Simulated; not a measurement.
Here is the system:

End structure of a slab of composition ZrC (8 atoms a cell, 7.0 Å from the lowest to the highest atom), built from the crystal ZrC of space group 225, at the in-plane lattice given:

```yaml
crystal:
  lattice:
    - [3.33250, 0.00000, 0.00000]
    - [-3.33250, 3.33250, 0.00000]
    - [0.00000, 0.00000, 26.00000]
  atoms:
    - { symbol: C, position: [0.00000, 0.00000, 0.30769] }
    - { symbol: C, position: [0.00000, 0.50000, 0.39832] }
    - { symbol: C, position: [0.99994, 0.99998, 0.48886] }
    - { symbol: C, position: [0.99992, 0.49994, 0.57839] }
    - { symbol: Zr, position: [0.00000, 0.00000, 0.39832] }
    - { symbol: Zr, position: [0.00000, 0.50000, 0.30769] }
    - { symbol: Zr, position: [0.99992, 0.99997, 0.57546] }
    - { symbol: Zr, position: [0.99994, 0.49997, 0.48771] }
```

Slab: 8 atoms; k 12x9x1, smearing 0.1 eV, dipole-corrected; 4 atoms held, the rest relaxed; started from the bulk-cut positions of the bare slab, free host atoms shaken by 0.03 Å; no spin, no spin-orbit, no U.

Question: What work function of the top face does PBE give?

Answer: 3.92 eV
